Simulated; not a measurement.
Response to strain in Ge3N4

The reference is Ge$_{3}$N$_{4}$ (space group P6_3/m, No. 176; a = 8.129 Å, c = 3.114 Å). Axes: x lies along a and z along c of the hexagonal cell.

Strains are applied to the cell and any free atomic positions relax; under biaxial strain the out-of-plane vector relaxes too; under stress the whole cell relaxes.

Levels (PAW): PBE (420 eV, scalar-relativistic without spin-orbit coupling); PBEsol (420 eV, without spin-orbit coupling).

The base cell above is that of PBE; each level relaxes its own structures.

```csv
case,"band gap, PBE","band gap, PBEsol"
"biaxial strain −0.59 %, plane normal [001], relaxed out of plane",1.95 eV,2.21 eV
"biaxial strain +0.75 %, plane normal [001], relaxed out of plane",1.65 eV,1.92 eV
uniaxial strain ε_xx = +0.66 %,1.74 eV,2.01 eV
"uniaxial stress, 3 GPa compression along x",1.90 eV,2.15 eV
```

PBE lies below PBEsol in every row, by about 0.26 eV. They put the cases in the same order.

Stability under load was not tested beyond the relaxation.
